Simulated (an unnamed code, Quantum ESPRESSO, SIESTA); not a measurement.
One structure in several programs: LuAu₂ (P1, 3 atoms in the cell)

Self-consistent single point, at a second geometry (atoms moved at random). First geometry:

```
CELL_PARAMETERS angstrom
     -1.82247     1.82247     4.44871
      1.82247    -1.82247     4.44871
      1.82247     1.82247    -4.44871
ATOMIC_POSITIONS crystal
  Lu 0.00000 0.00000 0.00000
  Au 0.66394 0.66394 0.00000
  Au 0.33606 0.33606 0.00000
```

Second geometry:
```
CELL_PARAMETERS angstrom
     -1.82247     1.82247     4.44871
      1.82247    -1.82247     4.44871
      1.82247     1.82247    -4.44871
ATOMIC_POSITIONS crystal
  Lu 0.99138 0.99294 0.99253
  Au 0.68797 0.66046 0.01963
  Au 0.32065 0.34659 0.98785
```

Shared settings, as the unnamed code writes them: kpoints.mp_grid.grid = 10 10 10; scf.occupations.method = gaussian; scf.occupations.width = 0.2 eV. Potentials and cutoffs stand in the table.

| code | model | ΔF from the first geometry (meV/atom) | pressure (GPa) | largest force (eV/Å) | cutoff |
|---|---|---|---|---|---|
| SIESTA | GGA PBEsol, numerical atomic orbitals DZP, PseudoDojo PBEsol standard norm-conserving potentials (rewritten from UPF to PSML) | 18.4 | -6.09 | 0.624 | grid 300 Ry |
| unnamed code | PBEsol, PAW files made with PBE | 15.5 | -1.88 | 0.503 | default |
| Quantum ESPRESSO | PBEsol, PSlibrary PAW (PBE) pseudopotentials | 13.7 | -3.29 | 0.417 | 50 Ry |

Size of the force on each atom (eV/Å): Sizes of forces hide their directions.

```tsv
code	Lu1	Au2	Au3
SIESTA	0.416	0.483	0.624
unnamed code	0.402	0.405	0.503
Quantum ESPRESSO	0.360	0.388	0.417
```

On the unnamed code's run: spin-orbit coupling is off.

The spread over the programs that give each value: ΔF from the first geometry within 4.7 meV/atom; pressure within 4.21 GPa; largest force within 0.207 eV/Å.

SIESTA uses small atom-centred bases, whose incompleteness enters pressures, forces and empty levels differently from a plane-wave cutoff. The unnamed code's pressure is given at a fixed set of plane waves, as the other plane-wave codes print theirs; with its correction for the finite basis it is -1.83 GPa. In the pressure, SIESTA (by 3.51) lies more than 1 GPa from the median of the plane-wave programs. In the force vectors, SIESTA (by 0.174) lies more than 0.08 eV/Å from the median of the plane-wave programs.

The starting cell comes from a database of computed structures (which also holds hypothetical and non-ambient phases and stackings), without a prior relaxation at this level. For this run, on top of that: atoms moved at random.

Keys are those of the unnamed code.
